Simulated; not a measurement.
A structure of Ag-slab on WC-type WC(0001), W-ended-slab (a run towards one local minimum of the spacing) (the planes next to the gap being W below and Ag above; layers strained to one cell) off equilibrium:

```yaml
crystal:
  lattice:
    - [2.86725, 0.00000, 0.00000]
    - [-1.43363, 2.48311, 0.00000]
    - [0.00000, 0.00000, 35.81900]
  atoms:
    - { symbol: W, position: [0.33333, 0.66667, 0.25126] }
    - { symbol: C, position: [0.66667, 0.33333, 0.29091] }
    - { symbol: W, position: [0.33333, 0.66667, 0.33055] }
    - { symbol: C, position: [0.66667, 0.33333, 0.37019] }
    - { symbol: W, position: [0.33333, 0.66667, 0.40984] }
    - { symbol: C, position: [0.66667, 0.33333, 0.44948] }
    - { symbol: W, position: [0.33333, 0.66667, 0.48913] }
    - { symbol: Ag, position: [0.00000, 0.00000, 0.55194] }
    - { symbol: Ag, position: [0.33333, 0.66667, 0.61754] }
    - { symbol: Ag, position: [0.66667, 0.33333, 0.68315] }
    - { symbol: Ag, position: [0.00000, 0.00000, 0.74875] }
```

Method: PBE+D3(BJ) (plane waves to 420 eV, PAW). Spin–orbit coupling is left out. Its k-point mesh 18×18×1, Fermi–Dirac width 0.05 eV. A dipole correction is on.

**Question.** What forces act on the atoms (eV/Å, in the order given)?

**Answer.** 
```json
[
 {"atom": "W1", "Fx": "0.000", "Fy": "0.000", "Fz": "0.829"},
 {"atom": "C2", "Fx": "0.000", "Fy": "0.000", "Fz": "-0.746"},
 {"atom": "W3", "Fx": "0.000", "Fy": "0.000", "Fz": "-0.253"},
 {"atom": "C4", "Fx": "0.000", "Fy": "0.000", "Fz": "-0.005"},
 {"atom": "W5", "Fx": "0.000", "Fy": "0.000", "Fz": "0.205"},
 {"atom": "C6", "Fx": "0.000", "Fy": "0.000", "Fz": "0.512"},
 {"atom": "W7", "Fx": "0.000", "Fy": "0.000", "Fz": "-1.636"},
 {"atom": "Ag8", "Fx": "0.000", "Fy": "0.000", "Fz": "1.032"},
 {"atom": "Ag9", "Fx": "0.000", "Fy": "0.000", "Fz": "0.066"},
 {"atom": "Ag10", "Fx": "0.000", "Fy": "0.000", "Fz": "-0.093"},
 {"atom": "Ag11", "Fx": "0.000", "Fy": "0.000", "Fz": "0.088"}
]
```
